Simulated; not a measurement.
This concerns the energy of the free W(110) sheet (cell A) over W (bcc, Im-3m). Reaction: 2 W (bcc) → cell A. The sign is products less reactants. The value is per atom of the right-hand side.

Cell A: a sheet of composition W2 laid out as a (110) plane of W (bcc, Im-3m), 2 atoms, oblique cell of 3.18 × 2.76 Å (7.2 Å²), symmetry Cmme, 2.1 Å thick under 16 Å of vacuum, in-plane vectors held at the crystal's; planes from bottom to top: W × 2; all atoms within 0.5 Å of the crystal's sites, so no reconstruction; a model cell; spin state with PBE: run without spin, k-point mesh 18×20×1.
```
CELL_PARAMETERS angstrom
      3.18384     0.00000     0.00000
      1.59192     2.25131     0.00000
      0.00000     0.00000    18.25131
ATOMIC_POSITIONS crystal
  W  0.50000 0.00000 0.44322
  W  0.00000 0.00000 0.55678
```

Reference: W (bcc, Im-3m), 1 atom in the cell, a perfect crystal on lattice vectors that match the other cells'; spin state with PBE: run without spin, k-point mesh 18×20×20 on the run's own vectors.

Computed with an electronic-structure code (plane waves, PAW), its PAW set soft_1, cutoff 420 eV, 500 eV for r2SCAN. The structures are at rest with PBE, within the held lattices; other levels are single points on them. Neutral cells; Fermi-Dirac smearing of at most 0.10 eV in the solids, energies taken to zero width. The lattices are those relaxed with PBE or held as stated, so at other levels the solids can be strained, which adds to the spread. A dispersion term (D3(BJ), or D4 for r2SCAN) was computed beside these levels and is taken off wherever the name lacks it. No zero-point or thermal terms. The runs are scalar-relativistic, without spin-orbit coupling. Cell A has symmetry Cmme and got no random move, so less symmetric positions, which may lie lower, weren't tried.

### Question
What is the computed value (PBE)?

### Answer
1390 meV/atom, for 2 W (bcc) → cell A.

### Question
What do the other levels give, and how wide is the spread?

### Answer
| Functional | value (meV/atom) | less PBE |
|---|---|---|
| r2SCAN | 1506 | 116 |

The levels span 116 meV/atom, from PBE (1390) to r2SCAN (1506).

The program is an electronic-structure code.
